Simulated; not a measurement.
Defect migration in wurtzite BeO: interstitial F, charge state -1. The step: several atoms move together, F the farthest; the atom moves 1.82 Å along (-0.67, -0.67, 0.00) of the unit cell; the moving atom starts with neighbours Be at 1.53, 2 Be at 1.91, 2 Be at 2.13; O at 2.09, 2 O at 2.12 Å and ends with Be at 1.53, 2 Be at 1.91, 2 Be at 2.13; O at 2.09, 2 O at 2.12 Å. A PBE band (plane-wave PAW, the Γ point alone, 72 host sites, 72 SCF runs with any check of the saddle's order, static, no finite-size correction) gives a forward barrier of 0.35 eV. The saddle point's order was not checked, and it lies on a symmetry element of the cell, where a band can be held. The charge state is imposed; whether it is stable for some Fermi level was not computed. Sites that were not tried may lie lower.

Single points at the band's start and saddle point can refine it. Rough cost of one point, in units of the band's mean SCF on the same machine:

```
Level                                                     Cost of one point
--------------------------------------------------------  -----------------
PBE, a 2×2×2 k-point mesh shifted by half a step along c            about 6
r2SCAN at 500 eV, the Γ point alone                                 about 4
```

Task: Which of these move the barrier by more than 0.1 eV, and how far does each move it?

Result: Not one does. PBE, a 2×2×2 k-point mesh shifted by half a step along c: +0.01 eV; r2SCAN at 500 eV, the Γ point alone: -0.01 eV. Each functional is compared with PBE at the same k-points.

The program is a first-principles code.
